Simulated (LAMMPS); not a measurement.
Segregation of Cu to boundaries in Ag (fcc) at 0 K.

Method: classical force field (static), pair style eam, the elements' _u3.eam files (universal-3 set of Foiles, Baskes and Daw) (LAMMPS).

| boundary | strongest binding | binding sites | boundary energy |
|---|---|---|---|
| Σ11 symmetric tilt [1-10] (332) | -0.21 eV | 27 % | 0.506 J/m² |
| Σ17 symmetric tilt [001] (410) | -0.33 eV | 21 % | 0.689 J/m² |
| Σ17 symmetric tilt [1-10] (223) | -0.24 eV | 53 % | 0.469 J/m² |
| Σ21 symmetric tilt [111] (4-51) | -0.28 eV | 30 % | 0.592 J/m² |
| Σ27 symmetric tilt [1-10] (552) | -0.27 eV | 40 % | 0.600 J/m² |
| Σ3 symmetric tilt [1-10] (112) | -0.21 eV | 35 % | 0.441 J/m² |
| Σ37 symmetric tilt [001] (610) | -0.47 eV | 40 % | 0.644 J/m² |
| Σ39 symmetric tilt [111] (5-72) | -0.30 eV | 47 % | 0.666 J/m² |
| Σ51 symmetric tilt [1-10] (772) | -0.22 eV | 53 % | 0.596 J/m² |
| Σ65 symmetric tilt [001] (810) | -0.51 eV | 47 % | 0.588 J/m² |
| Σ89 symmetric tilt [001] (850) | -0.36 eV | 33 % | 0.635 J/m² |

Caution (rows Σ27 symmetric tilt [1-10] (552); Σ65 symmetric tilt [001] (810)): the lowest energy was reached by under three starts, so a lower structure may have been missed.
